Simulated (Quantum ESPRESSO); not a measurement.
One base run on GeSe (Pnma, 8 atoms in the cell) and variants with one or a few settings moved

```
GeSe
1.0
   11.17836     0.00000     0.00000
    0.00000     3.76106     0.00000
    0.00000     0.00000     4.63218
Ge Se
4 4
Cartesian
  1.44313   0.94026   0.55123
  9.73524   2.82079   4.08095
  4.14605   2.82079   2.86732
  7.03231   0.94026   1.76486
  9.49356   0.94026   2.38775
  1.68480   2.82079   2.24443
  7.27398   2.82079   0.07166
  3.90438   0.94026   4.56052
```

Base run A: PBEsol, PSlibrary PAW (PBE) pseudopotentials in Quantum ESPRESSO, self-consistent single point.

Its settings: ecutwfc = 30 Ry; ecutrho = 180 Ry; occupations = fixed; input_dft = pbesol; potentials = {Ge: Ge.pbe-n-kjpaw_psl.1.0.0.UPF, Se: Se.pbe-n-kjpaw_psl.1.0.0.UPF}; K_POINTS = automatic 2 4 3 0 0 0; nbnd = 22; conv_thr = 1e-10 Ry; mixing_beta = 0.3.

The starting cell comes from a database of computed structures (which also holds hypothetical and non-ambient phases and stackings), without a prior relaxation at this level. Its lattice was rescaled by a random factor within 2.5 % of one.

ΔF is the free energy per atom less that of run A. A dash stands where there is no value to compare (another energy zero or no entropy term, no result, no spin, or no clean gap). Total energies depend on the potentials, the functional and any Hubbard or dispersion term, so they are compared only between runs that share all of them.

Run E samples the zone with a single symmetry-distinct k-point, far too few for so small a cell: its gap on the mesh is only the splitting at that point, not the gap of the crystal, and its energy and pressure aren't converged either.

Run A gave: pressure (GPa) 0.09; largest force (eV/Å) 0.375; gap on the mesh (eV) 0.739; k-points 12; valence electrons 40.

Runs:
- B: nosym: default → true
- C: ecutwfc: 30 Ry → 27 Ry; ecutrho: 180 Ry → 162 Ry
- D: K_POINTS: automatic 2 4 3 0 0 0 → automatic 3 7 6 0 0 0
- E: K_POINTS: automatic 2 4 3 0 0 0 → automatic 1 2 2 1 1 1
- F: lattice scaled by 0.985; ecutwfc: 30 Ry → 18 Ry; ecutrho: 180 Ry → 108 Ry
- G: 1 x 1 x 2 supercell of the same crystal, mesh divided and rounded up (so it samples the zone more densely along c than A, which is what shifts its results); nbnd: 22 → 42; K_POINTS: automatic 2 4 3 0 0 0 → automatic 2 4 2 0 0 0
- H: ecutwfc: 30 Ry → 50 Ry; ecutrho: 180 Ry → 400 Ry; nbnd: 22 → 42; pseudopotentials: {Ge: Ge.pbe-n-kjpaw_psl.1.0.0.UPF, Se: Se.pbe-n-kjpaw_psl.1.0.0.UPF} → {Ge: ge_pbe_v1.4.uspp.F.UPF, Se: Se_pbe_v1.uspp.F.UPF}
- I: mixing_beta: 0.3 → 0.6
- J: mixing_beta: 0.3 → 0.2; mixing_mode: default → TF
- K: conv_thr: 1e-10 Ry → 1e-09 Ry

**Question.** What does run C change against A?

**Answer.** The free energy goes up by 1.9 meV/atom, the pressure hardly changes (0.09 to 0.07 GPa), the largest force moves little (0.375 to 0.379 eV/Å) and the gap on the mesh stays at 0.739 eV.

**Question.** What does run D change against A?

**Answer.** The free energy goes down by 8.6 meV/atom, the pressure goes from 0.09 to -0.07 GPa, the largest force goes from 0.375 to 0.389 eV/Å and the gap on the mesh moves little (0.739 to 0.748 eV).

```tsv
run	ΔF (meV/atom)	pressure (GPa)	largest force (eV/Å)	gap on the mesh (eV)	k-points	valence electrons
A	0.00	0.09	0.375	0.739	12	40
B	0.00	0.09	0.375	0.739	14	40
C	1.91	0.07	0.379	0.739	12	40
D	-8.6	-0.07	0.389	0.748	32	40
E	-106.7	-1.33	0.408	2.733	1	40
F	34.5	2.78	0.804	0.633	12	40
G	-7.5	-0.04	0.358	0.746	12	80
H	–	-0.17	0.324	0.746	12	80
I	0.00	0.09	0.375	0.739	12	40
J	0.00	0.09	0.375	0.739	12	40
K	0.00	0.09	0.375	0.739	12	40
```
